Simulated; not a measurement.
## Alloy series in TiC

Take TiC in the rock salt structure (space group Fm-3m, No. 225) as the base.

TiC is modelled in the cubic space group Fm-3m (No. 225), the rock salt structure, Pearson symbol cF8. Lattice parameters: a = 4.329 Å, b = 4.329 Å, c = 4.329 Å, α = 90.00°, β = 90.00°, γ = 90.00°. C on 4a sees 6 Ti at 2.164 Å (octahedral). Ti on 4b has 6 C at 2.164 Å and 12 Ti at 3.061 Å. (Neighbours: up to the widest gap in distance over summed covalent radii, below 1.35, at either atom; cation-cation and far metal-metal contacts left out.)
(The calculation used a cell of 2 atoms; values per cell refer to that cell.)

The other end (x = 1) is TiOs in the rock salt structure (space group Fm-3m, No. 225; a hypothetical phase, not in the database extracts checked): 16.46 Å³/atom, gap zero; this end may not be an ambient phase.

Os replaces a fraction x of C; each row is one arrangement (x, atoms in the cell, starting space group or random), fully relaxed.

Method: r2SCAN, PAW, 500 eV (spin-orbit coupling left out), earlier PAW set.

Notes on the quantities. mixing energy: to 0.01 eV only: unlike meshes or grids; against an end that may be hypothetical; deviation of the volume from the linear: Vegard-type) interpolation.

```csv
variant,density,mixing energy,shortest interatomic distance,deviation of the volume from the linear
base,4.90 g/cm³,–,2.164 Å,–
"x(Os) = 0.333, 6 atoms, Immm",7.92 g/cm³,+0.30 eV/atom,2.063 Å,+2.1 %
"x(Os) = 0.5, 8 atoms, I4_1/amd",8.95 g/cm³,+0.40 eV/atom,…,+4.0 %
"x(Os) = 0.5, 4 atoms, P4/mmm",8.77 g/cm³,+0.67 eV/atom,…,+6.1 %
"x(Os) = 0.5, 4 atoms, R-3m",9.78 g/cm³,-0.35 eV/atom,2.110 Å,-4.9 %
"x(Os) = 0.667, 6 atoms, Immm",10.74 g/cm³,-0.33 eV/atom,2.057 Å,-3.8 %
"x(Os) = 0.667, 6 atoms, P-3m1",11.01 g/cm³,-0.47 eV/atom,2.107 Å,…
"x(Os) = 0.75, 8 atoms, I4/mmm",10.49 g/cm³,+0.15 eV/atom,1.966 Å,…
```

### Question
What belongs in the blanks?

### Answer

- x(Os) = 0.5, 8 atoms, I4_1/amd, shortest interatomic distance: 2.039 Å
- x(Os) = 0.5, 4 atoms, P4/mmm, shortest interatomic distance: 2.384 Å
- x(Os) = 0.667, 6 atoms, P-3m1, deviation of the volume from the linear: -6.2 %
- x(Os) = 0.75, 8 atoms, I4/mmm, deviation of the volume from the linear: +3.0 %

These are small ordered cells, not random alloys; other orderings at the same x differ. With Os present, leaving out spin-orbit coupling can change the band edges. Stability against distortions was not tested. The final runs are not spin-polarised. Under x(Os) = 0.5, 4 atoms, R-3m, x(Os) = 0.667, 6 atoms, Immm and x(Os) = 0.667, 6 atoms, P-3m1 the cell changed shape so far that it is another structure.
